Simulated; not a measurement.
Functionals compared on the (10-10) surface of hexagonal La2O3 in its 1x1 cell (cut with top plane La + O, bottom plane La + O), outermost plane spacing 1.14 Å in the ideal cut, in the program (plane waves, PAW). The structure was relaxed with PBE; the other rows are single points on it, each with its references at the same level. Cutoff 420 eV (500 eV for r2SCAN). Ionisation potential less electron affinity is the bulk band gap; PBE's edges come from a band calculation, the others move with the bulk's levels on the slab's mesh. HSE06 used the coarser mesh 4x3x1.

Set-up: 20 atoms, La8O12, 12.5 Å thick at the start; mesh 7x4x1; 0.025 eV smearing; dipole correction on; all atoms relaxed; held to the start's symmetry, so lower structures may exist; no spin, no spin-orbit, no U. These notes are the PBE run's.

```csv
functional,surface energy (J/m²),ionisation potential (eV),electron affinity (eV),rough cost of the single point
PBE,1.30,4.57,0.73,–
LDA,1.63,4.91,1.18,very roughly 70 core-seconds
PBEsol,1.45,4.63,0.86,very roughly 80 core-seconds
RPBE,___,___,___,about 80 core-seconds (a rough figure)
r2SCAN,1.54,4.69,0.45,very roughly 2.2 core-minutes
HSE06,1.44,5.31,-0.04,about 16 core-minutes (a rough figure)
```

Question: What belongs in the gaps?

Answer: 
- RPBE, surface energy (J/m²): 1.09
- RPBE, ionisation potential (eV): 4.43
- RPBE, electron affinity (eV): 0.53

The program is a first-principles code.
